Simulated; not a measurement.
Worked example: self-consistent single point of YPd₃ (Pm-3m, 4 atoms in the cell) in the unnamed code.

Level of theory: PBEsol with spin-orbit coupling, PAW files made with PBE (plane waves; the unnamed code).

```
CELL_PARAMETERS angstrom
      4.09992     0.00000     0.00000
      0.00000     4.09992     0.00000
      0.00000     0.00000     4.09992
ATOMIC_POSITIONS crystal
  Y  0.00000 0.00000 0.00000
  Pd 0.50000 0.50000 0.00000
  Pd 0.00000 0.50000 0.50000
  Pd 0.50000 0.00000 0.50000
```

Reference input (self-consistent single point, DFT, PBEsol, plane waves, PAW files made with PBE): basis.ecutwfc = 420 eV; kpoints.mp_grid.grid = 7 7 7; hamiltonian.xc = pbesol; hamiltonian.pseudopotentials = {kind: paw} (the program's default PAW files); scf.occupations.method = gaussian; scf.occupations.width = 0.272 eV. This run's input differs from it in these lines:

Unnamed-code input:
```diff
@@ -16,3 +16,6 @@
   xc: pbesol
-  pseudopotentials: { paw: { folder: ./paw }, kind: paw }
+  pseudopotentials: { paw: { folder: ./paw }, kind: paw_fr }
+magnetization:
+  noncollinear: true
+  spin_orbit: true
 scf:
```

Output (repeated stretches shortened):

```
SCF iter   1: F=—  HF=-24543.304107 eV  |F-HF|=—  |Δ(HF+E_count)|=         —  Δρ=3.51e-1  dr2=1.49e2  dr2_m=0.00e0 (ungated)  ethr=3.10e-3  |M|=0.00e0 ∫|m|=0.00e0 μB  |m|>n=0.0e0 m-floor=0.0e0 τ_xc=0.0e0  β_m=0.30  ⟨swp⟩=7.4  Hψ=3911  notcnv=0
all-band conjugate gradients solve this SCF's bands
preconditioner: auto → Kerker (q_TF=auto, 2.702 Å⁻¹)
spin=Noncollinear: Kerker preconditioning applied to the charge; magnetization (m_x, m_y, m_z) channels mix plain (no charge-response kernel on spin).
   [... lines left out ...]
SCF iter   9: F=—  HF=-24525.444331 eV  |F-HF|=—  |Δ(HF+E_count)|=   3.16e-6  Δρ=4.49e-5  dr2=3.65e-6  dr2_m=0.00e0 (ungated)  ethr=2.12e-8  |M|=0.00e0 ∫|m|=0.00e0 μB  |m|>n=0.0e0 m-floor=0.0e0 τ_xc=0.0e0  β_m=0.99  ⟨swp⟩=1.6  Hψ=771  notcnv=0  defer=86
SCF iter  10: F=-24525.444330 eV  HF=-24525.444330 eV  |F-HF|=3.68e-8  |Δ(HF+E_count)|=   1.19e-6  Δρ=6.96e-6  dr2=5.95e-8  dr2_m=0.00e0 (ungated)  ethr=1.54e-10  |M|=0.00e0 ∫|m|=0.00e0 μB  |m|>n=0.0e0 m-floor=0.0e0 τ_xc=0.0e0  ⟨swp⟩=9.3  Hψ=3484  notcnv=0
SCF 1 converged in 10 iterations: F = -24525.444330 eV  dr2 = 5.95e-8
Magnetization: |M| = 0.0000 μB,  M = (+0.0000, +0.0000, +0.0000) μB
Absolute magnetization: 0.0000 μB (∫|m|)
  site 0: m = (+0.0000, +0.0000, +0.0000) μB, |m| = 0.0000 μB  (R = 1.20 Å)
  site 1: m = (+0.0000, +0.0000, +0.0000) μB, |m| = 0.0000 μB  (R = 1.20 Å)
  site 2: m = (+0.0000, +0.0000, +0.0000) μB, |m| = 0.0000 μB  (R = 1.20 Å)
  site 3: m = (+0.0000, +0.0000, +0.0000) μB, |m| = 0.0000 μB  (R = 1.20 Å)
Free energy (F): -24525.444330 eV
Internal energy: -24525.386967 eV  (E = F + TS)
E sigma→0 (E₀):  -24525.415648 eV
Entropy (-TS):   -0.057363 eV (-14.341 meV/atom)
Fermi energy:    16.927896 eV
--- Forces (eV/Å), atoms counted from 1 ---
  atom   1  Y      0.00000000    -0.00000000    -0.00000000
   [... zero for the other atoms too ...]
--- Stress (GPa, compression-positive) ---
       -4.321235       0.000000      -0.000000
        0.000000      -4.321235       0.000000
        0.000000       0.000000      -4.321235
  P = ⅓ Tr σ = -4.3212 GPa (-43.212 kbar)
  The stress holds the Pulay correction. Without it, at fixed plane waves, as pw.x and ABINIT print it: P = -4.4041 GPa
```

The run converged in 10 iterations. Against the reference run the pressure hardly changes (-4.30 to -4.32 GPa).

The starting cell comes from a database of computed structures (which also holds hypothetical and non-ambient phases and stackings), without a prior relaxation at this level. With a pressure of about -4 GPa the cell is away from its equilibrium volume at this level. The unnamed code's pressure includes its estimate of the finite-basis (Pulay) stress.
